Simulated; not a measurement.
**A computed series for K3Sb: response to strain**

Start from K3Sb (space group P6_3/mmc, No. 194; a = 6.0148 Å, c = 10.6768 Å).

Strains are applied to the cell and any free atomic positions relax.

All numbers come from PBEsol (PAW; 420 eV plane waves; no SOC).

Notes on the quantities. energy relative to the base: free energy F.

```tsv
variant	band gap	electron mass	shortest interatomic distance	energy relative to the base	width of the top valence band
base	0.43 eV	0.091 mₑ along c, 0.13 mₑ across (at Γ)	3.473 Å	0 meV/atom	0.30 eV
isotropic strain +0.75 %	0.40 eV	0.086 mₑ along c, 0.12 mₑ across (at Γ)	3.499 Å	+0.8 meV/atom	0.29 eV
isotropic strain +1.50 %	0.36 eV	0.081 mₑ along c, 0.11 mₑ across (at Γ)	3.525 Å	+3.2 meV/atom	0.29 eV
isotropic strain +2.25 %	?	?	3.551 Å	?	0.28 eV
```

Q: What belongs in the blanks?

A: 
- isotropic strain +2.25 %, band gap: 0.33 eV
- isotropic strain +2.25 %, electron mass: 0.076 mₑ along c, 0.10 mₑ across (at Γ)
- isotropic strain +2.25 %, energy relative to the base: +7.1 meV/atom

Spin-orbit coupling, missing from the scalar runs, can matter with Sb. Masses are band curvatures over ±0.01 Å⁻¹ around the edge. No phonon test of stability was made.
